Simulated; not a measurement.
Worked example: self-consistent single point of MgS (F-43m, 2 atoms in the cell) in the unnamed code

Level of theory: PBEsol, PAW files made with PBE (plane waves; the unnamed code).

Input as run:

Unnamed-code input:
```yaml
crystal:
  lattice:
    - [0.000000, 2.833120, 2.833120]
    - [2.833120, 0.000000, 2.833120]
    - [2.833120, 2.833120, 0.000000]
  atoms:
    - { symbol: Mg, position: [0.000000, 0.000000, 0.000000] }
    - { symbol: S, position: [0.750000, 0.750000, 0.750000] }
kpoints:
  mp_grid: { grid: [10, 10, 10] }
hamiltonian:
  xc: pbesol
  pseudopotentials: { paw: { folder: ./paw }, kind: paw }
scf:
  occupations: { method: fixed }
output:
  forces: true
  eigenvalues: true
  stress: true
```

Log, with long lists cut:

```
WARN basis.ecutwfc = 420 eV, the default
Pseudopotentials: kind: paw
Pseudopotential: Mg, paw, valence charge 10
Pseudopotential: S, paw, valence charge 6
Crystal: 2 atoms, lattice volume = 45.480 Å³
Basis set: ecut = 420 eV, 893 PW (Γ), exchange–correlation on 54×54×54 points (8 copies of the dense FFT grid, shifted against one another)
Bands: 12, of which v1, the nominal top of the filled ones, is band 8 counted from 1 (7 counted from 0)
Symmetry: 24 space group operations
Space group: F-43m (ITA 216), of the structure as read, at distance tolerance 3.6e-5 Å
k-points: 47 of 1000 (time reversal used)
PAW frozen core: Mg, regenerated for the run's functional, and the local potential with it
PAW frozen core: S, regenerated for the run's functional, and the local potential with it
Initial density: superposition of atomic densities (chi_scale 0.1, normalization cell, long waves kept (reshape's long-wave potential 0.00 eV rms))
Initial wavefunctions: pseudopotential atomic-orbital guess
Eigensolver: davidson
Functional: x = pbesol(κ = 0.804, μ = 0.12345679012345678), c = pbesol(β = 0.046)
SCF iter   1: F=—  HF=-2799.865027 eV  |F-HF|=—  |Δ(HF+E_count)|=         —  Δρ=3.50e-2  dr2=5.26e-1  ethr=3.10e-3  ⟨swp⟩=5.0  Hψ=3196  notcnv=0  defer=88
all-band conjugate gradients solve this SCF's bands
preconditioner: auto → none
SCF iter   2: F=—  HF=-2799.752769 eV  |F-HF|=—  |Δ(HF+E_count)|=   1.12e-1  Δρ=1.43e-2  dr2=6.56e-2  ethr=3.10e-3  ⟨swp⟩=3.0  Hψ=1371  notcnv=0  defer=86
SCF iter   3: F=—  HF=-2799.760537 eV  |F-HF|=—  |Δ(HF+E_count)|=   7.77e-3  Δρ=3.48e-3  dr2=7.25e-3  ethr=4.10e-4  ⟨swp⟩=3.0  Hψ=993  notcnv=0  defer=88
SCF iter   4: F=—  HF=-2799.761482 eV  |F-HF|=—  |Δ(HF+E_count)|=   9.45e-4  Δρ=7.77e-4  dr2=1.83e-4  ethr=4.53e-5  ⟨swp⟩=2.0  Hψ=798  notcnv=0  defer=90
SCF iter   5: F=—  HF=-2799.761662 eV  |F-HF|=—  |Δ(HF+E_count)|=   1.80e-4  Δρ=1.19e-4  dr2=4.48e-6  ethr=1.14e-6  ⟨swp⟩=2.3  Hψ=899  notcnv=0  defer=90
SCF iter   6: F=—  HF=-2799.761662 eV  |F-HF|=—  |Δ(HF+E_count)|=   3.43e-7  Δρ=1.05e-5  dr2=3.92e-8  ethr=6.25e-10  ⟨swp⟩=7.3  Hψ=3732  notcnv=0
SCF iter   7: F=-2799.761662 eV  HF=-2799.761662 eV  |F-HF|=7.94e-10  |Δ(HF+E_count)|=   1.46e-8  Δρ=1.60e-6  dr2=1.27e-9  ethr=2.45e-10  ⟨swp⟩=3.0  Hψ=2018  notcnv=0
SCF 1 converged in 7 iterations: F = -2799.761662 eV  dr2 = 1.27e-9
SCF converged after 7 iterations
Free energy (F): -2799.761662 eV
Harris-Foulkes:  -2799.761662 eV  (|F-HF|=7.94e-10)
Internal energy: -2799.761662 eV  (E = F + TS)
E sigma→0 (E₀):  -2799.761662 eV
Fermi energy:    3.025393 eV
--- Per-component energies (eV) ---
  E_band       = -369.879924
  E_kinetic    = 176.835457
  E_local      = -1982.819398  (includes V_loc(G=0)·N_el)
  E_nonlocal   = 229.928959
  E_hartree    = 687.921675
  E_xc         = -115.018590
  E_vxc        = -117.584684  (∫ρ·V_xc dr)
  E_paw        = -882.148263  (= ΣΔE_a)
  E_vpaw       = -52.083712  (= ΣTr[D̂ρ^β])
  E_aug_tail   = -0.000152  (compensation charges beyond the density's cutoff)
  E_ewald      = -914.582163
  E_core_change = 0.120812  (= ΣΔE_core)
  E_smearing   = -0.000000  (= −TS)
  E_closure    = -0.000000  (closes the sum)
  Σ components = -2799.761662   (vs F -2799.761662, Δ=0.00e0)
--- Forces (eV/Å), atoms counted from 1 ---
  atom   1  Mg    -0.00000000     0.00000000     0.00000000
  atom   2  S      0.00000000    -0.00000000     0.00000000
  max |Σ_I F_I| component: 1.67e-16 eV/Å
--- Stress (GPa, compression-positive) ---
       -0.441800      -0.000000       0.000000
       -0.000000      -0.441800       0.000000
       -0.000000       0.000000      -0.441800
  P = ⅓ Tr σ = -0.4418 GPa (-4.418 kbar)
  The stress holds the Pulay correction. Without it, at fixed plane waves, as pw.x and ABINIT print it: P = -0.4536 GPa
--- Band table (eV; the first three rows and the last of 47) ---
  k-point 0: bands = ["-70.3780", "-37.3216", "-37.3216", "-37.3216", "-8.2353", "3.0254", "3.0254", "3.0254", "6.3083", "10.8609", "10.8609", "10.8609"]
  k-point 1: bands = ["-70.3780", "-37.3219", "-37.3217", "-37.3217", "-8.1778", "2.5446", "2.9902", "2.9902", "6.7783", "10.7207", "10.9841", "10.9841"]
  k-point 2: bands = ["-70.3780", "-37.3225", "-37.3218", "-37.3218", "-8.0198", "1.6107", "2.9023", "2.9023", "7.5734", "10.5928", "11.1319", "11.1319"]
  k-point 46: bands = ["-70.3779", "-37.3238", "-37.3231", "-37.3226", "-7.3101", "0.6081", "1.2939", "1.7030", "8.1650", "10.2059", "11.7625", "11.7643"]
```

The run converged in 7 iterations.

The starting cell comes from a database of computed structures (which also holds hypothetical and non-ambient phases and stackings), without a prior relaxation at this level. The unnamed code's pressure includes its estimate of the finite-basis (Pulay) stress.
